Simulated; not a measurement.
Band structure of RuAl (P1, 2 atoms in the cell).

```
RuAl
1.0
    2.99000     0.00000     0.00000
    0.00000     2.99000     0.00000
    0.00000     0.00000     2.99000
Al Ru
1 1
Cartesian
  1.48764   1.47125   1.47881
  0.00736   0.02375   0.01619
```

Level of theory: PBE (plane waves, PAW).

Settings: kpoints.mp_grid.grid = 7 7 7; hamiltonian.xc = pbe; hamiltonian.pseudopotentials = {kind: paw} (the program's default PAW files); scf.occupations.method = gaussian; scf.occupations.width = 0.05 eV; kpoints.band_path.npoints = 8.

The starting cell has typed, rounded lattice constants, without a prior relaxation at this level. Its atoms were displaced at random from the sites of space group no. 221. Spin polarisation is off.

Levels in eV from the Fermi level, bands 6 to 13:
```
point      6      7      8      9     10    11    12     13
-----  -----  -----  -----  -----  -----  ----  ----  -----
Γ      -3.62  -3.62   0.14   0.15   0.15  6.04  6.04   6.05
X      -5.53  -2.82  -1.64  -1.64   0.40  2.26  7.36  10.94
M      -3.12  -1.43  -1.42  -1.19  -1.19  1.50  5.28   6.21
R      -4.68  -4.68   1.60   1.60   2.53  4.08  4.08   4.08
```

Bands cross the Fermi level along this path, so the cell is metallic at this level.

Keys are those of the program.
